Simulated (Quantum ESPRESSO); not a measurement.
Worked example: self-consistent single point of GeO2 (P3_121, 9 atoms in the cell) in Quantum ESPRESSO

Level of theory: revPBE, GBRV 1.5 ultrasoft (PBE) pseudopotentials (plane waves; Quantum ESPRESSO).

Input as run:

```fortran
&CONTROL
  calculation = 'scf'
  prefix = 'scf'
  outdir = './work'
  pseudo_dir = './'
  tprnfor = .true.
  tstress = .true.
/
&SYSTEM
  ibrav = 4
  celldm(1) = 9.615275610
  celldm(3) = 1.13792999040
  nat = 9
  ntyp = 2
  ecutwfc = 50
  ecutrho = 250
  occupations = 'fixed'
  nbnd = 47
  input_dft = 'revpbe'
/
&ELECTRONS
  conv_thr = 1e-10
  mixing_beta = 0.3
/
ATOMIC_SPECIES
Ge    72.6300  ge_pbe_v1.4.uspp.F.UPF
O     15.9990  o_pbe_v1.2.uspp.F.UPF
ATOMIC_POSITIONS {crystal}
Ge    0.550650000    0.550650000    0.000000000
Ge    0.449350000    0.000000000    0.333333333
Ge    0.000000000    0.449350000    0.666666667
O     0.304650000    0.395600000    0.756000000
O     0.604400000    0.909050000    0.089333333
O     0.090950000    0.695350000    0.422666667
O     0.395600000    0.304650000    0.244000000
O     0.909050000    0.604400000    0.910666667
O     0.695350000    0.090950000    0.577333333
K_POINTS {automatic}
4 4 3  0 0 0
```

Output, abridged:

```
     G-vector sticks info
     --------------------
     sticks:   dense  smooth     PW     G-vecs:    dense   smooth      PW
     Sum        1597    1285    361                58447    41857    6255

     bravais-lattice index     =            4
     lattice parameter (alat)  =       9.6153  a.u.
     unit-cell volume          =     876.0550 (a.u.)^3
     number of atoms/cell      =            9
     number of atomic types    =            2
     number of electrons       =        78.00
     number of Kohn-Sham states=           47
     kinetic-energy cutoff     =      50.0000  Ry
     charge density cutoff     =     250.0000  Ry
     scf convergence threshold =      1.0E-10
     mixing beta               =       0.3000
     number of iterations used =            8  plain     mixing
     Exchange-correlation= REVPBE
                           (   1   4   4   4   0   0   0)

     crystal axes: (cart. coord. in units of alat)
               a(1) = (   1.000000   0.000000   0.000000 )
               a(2) = (  -0.500000   0.866025   0.000000 )
               a(3) = (   0.000000   0.000000   1.137930 )

     reciprocal axes: (cart. coord. in units 2 pi/alat)
               b(1) = (  1.000000  0.577350 -0.000000 )
               b(2) = (  0.000000  1.154701  0.000000 )
               b(3) = (  0.000000 -0.000000  0.878789 )

     ./ge_pbe_v1.4.uspp.F.UPF
     Pseudo is Ultrasoft + core correction, Zval = 14.0
     Using radial grid of  873 points,  6 beta functions with:
     Q(r) pseudized with  8 coefficients,  rinner =    1.400   1.400   1.400
                                                       1.400   1.400

     ./o_pbe_v1.2.uspp.F.UPF
     Pseudo is Ultrasoft + core correction, Zval =  6.0
     Using radial grid of  737 points,  5 beta functions with:
     Q(r) pseudized with  8 coefficients,  rinner =    0.900   0.900   0.900
                                                       0.900   0.900

     atomic species   valence    mass     pseudopotential
     Ge               14.00    72.63000     Ge( 1.00)
     O                 6.00    15.99900     O ( 1.00)

      6 Sym. Ops. (no inversion) found ( 4 have fractional translation)

   Cartesian axes

     site n.     atom                  positions (alat units)
         1        Ge     tau(   1) = (   0.2753250   0.4768769   0.0000000  )
         2        Ge     tau(   2) = (   0.4493500   0.0000000   0.3793100  )
         3        Ge     tau(   3) = (  -0.2246750   0.3891485   0.7586200  )
         4        O      tau(   4) = (   0.1068500   0.3425996   0.8602751  )
         5        O      tau(   5) = (   0.1498750   0.7872604   0.1016551  )
         6        O      tau(   6) = (  -0.2567250   0.6021908   0.4809651  )
         7        O      tau(   7) = (   0.2432750   0.2638346   0.2776549  )
         8        O      tau(   8) = (   0.6068500   0.5234258   1.0362749  )
         9        O      tau(   9) = (   0.6498750   0.0787650   0.6569649  )

     number of k points=     9
                       cart. coord. in units 2pi/alat
        k(    1) = (   0.0000000   0.0000000   0.0000000), wk =   0.0416667
        k(    2) = (   0.0000000   0.0000000   0.2929296), wk =   0.0833333
        k(    3) = (   0.0000000   0.2886751   0.0000000), wk =   0.2500000
        k(    4) = (   0.0000000   0.2886751   0.2929296), wk =   0.2500000
        k(    5) = (   0.0000000  -0.5773503   0.0000000), wk =   0.1250000
        k(    6) = (   0.0000000  -0.5773503   0.2929296), wk =   0.2500000
        k(    7) = (   0.2500000   0.4330127   0.0000000), wk =   0.2500000
        k(    8) = (   0.2500000   0.4330127   0.2929296), wk =   0.5000000
        k(    9) = (   0.0000000   0.2886751  -0.2929296), wk =   0.2500000

     Dense  grid:    58447 G-vectors     FFT dimensions: (  50,  50,  60)

     Smooth grid:    41857 G-vectors     FFT dimensions: (  45,  45,  54)

     Initial potential from superposition of free atoms

     starting charge      77.9974, renormalised to      78.0000

     Self-consistent Calculation

     iteration #  1     ecut=    50.00 Ry     beta= 0.30
     Davidson diagonalization with overlap
     ethr =  1.00E-02,  avg # of iterations =  3.0

     total energy              =    -834.97085687 Ry
     estimated scf accuracy    <       2.51569739 Ry

     iteration #  2     ecut=    50.00 Ry     beta= 0.30
     Davidson diagonalization with overlap
     ethr =  3.23E-03,  avg # of iterations =  2.0

     total energy              =    -835.30799204 Ry
     estimated scf accuracy    <       0.12982249 Ry

     iteration #  3     ecut=    50.00 Ry     beta= 0.30
     Davidson diagonalization with overlap
     ethr =  1.66E-04,  avg # of iterations =  6.0

     total energy              =    -835.32150173 Ry
     estimated scf accuracy    <       0.03683176 Ry

   [... 8 blocks of this kind left out ...]

     iteration # 12     ecut=    50.00 Ry     beta= 0.30
     Davidson diagonalization with overlap
     ethr =  2.82E-12,  avg # of iterations =  2.0

     total energy              =    -835.32418719 Ry
     estimated scf accuracy    <          2.6E-10 Ry

     iteration # 13     ecut=    50.00 Ry     beta= 0.30
     Davidson diagonalization with overlap
     ethr =  3.28E-13,  avg # of iterations =  2.4

     End of self-consistent calculation

          k = 0.0000 0.0000 0.0000 (  5221 PWs)   bands (ev):

   -20.0437 -20.0374 -20.0374 -19.9722 -19.9722 -19.8227 -19.8227 -19.8149
   -19.7963 -19.7232 -19.7128 -19.7128 -19.6996 -19.6996 -19.6781 -15.2074
   -13.6340 -13.6340 -12.9140 -12.9140 -12.7669  -4.5743  -4.5743  -1.4005
    -1.0505  -0.8970  -0.8970   0.9961   1.1625   1.1625   1.3836   2.1065
     2.2285   2.2285   2.8028   2.8028   2.8378   3.1550   3.1550   6.3892
    10.3339  10.3339  11.9518  11.9518  13.3002  13.4730  13.4732

          k = 0.0000 0.0000 0.2929 (  5232 PWs)   bands (ev):

   -20.0415 -20.0392 -20.0379 -20.0109 -19.9080 -19.8438 -19.8253 -19.8139
   -19.8018 -19.7238 -19.7194 -19.7106 -19.6952 -19.6935 -19.6823 -14.9797
   -14.3773 -13.1039 -12.9033 -12.8794 -12.8059  -5.4488  -3.1756  -1.9053
    -1.1058  -1.1013  -0.5937   0.8472   0.8587   1.4037   1.9248   2.1217
     2.1702   2.3491   2.3853   2.5889   2.7960   2.9582   3.1406   7.3641
     8.9882  11.3256  11.6084  12.2783  12.5754  13.0167  13.7197

   [... 7 blocks of this kind left out ...]

     highest occupied, lowest unoccupied level (ev):     3.2039    6.3892

!    total energy              =    -835.32418728 Ry
     estimated scf accuracy    <          1.1E-11 Ry

     The total energy is the sum of the following terms:
     one-electron contribution =    -578.76503449 Ry
     hartree contribution      =     346.00951665 Ry
     xc contribution           =    -219.69036981 Ry
     ewald contribution        =    -382.87829964 Ry

     convergence has been achieved in  13 iterations

     Forces acting on atoms (cartesian axes, Ry/au):

     atom    1 type  1   force =    -0.00167834   -0.00290696    0.00000000
     atom    2 type  1   force =     0.00335667    0.00000000    0.00000000
     atom    3 type  1   force =    -0.00167834    0.00290696    0.00000000
     atom    4 type  2   force =    -0.00664994    0.00396363    0.00399862
     atom    5 type  2   force =    -0.00010763   -0.00774084    0.00399862
     atom    6 type  2   force =     0.00675758    0.00377721    0.00399862
     atom    7 type  2   force =     0.00675758   -0.00377721   -0.00399862
     atom    8 type  2   force =    -0.00664994   -0.00396363   -0.00399862
     atom    9 type  2   force =    -0.00010763    0.00774084   -0.00399862

     Total force =     0.022121     Total SCF correction =     0.000013

          total   stress  (Ry/bohr**3)                   (kbar)     P=      -11.60
  -0.00007935  -0.00000000  -0.00000000          -11.67       -0.00       -0.00
  -0.00000000  -0.00007935  -0.00000000           -0.00      -11.67       -0.00
  -0.00000000  -0.00000000  -0.00007777           -0.00       -0.00      -11.44

   JOB DONE.
```

The run converged in 13 iterations.

The starting cell comes from a database of computed structures (which also holds hypothetical and non-ambient phases and stackings), without a prior relaxation at this level. Its lattice was rescaled by a random factor within 2.5 % of one.

Cost on one core of a shared machine: roughly 50 s.
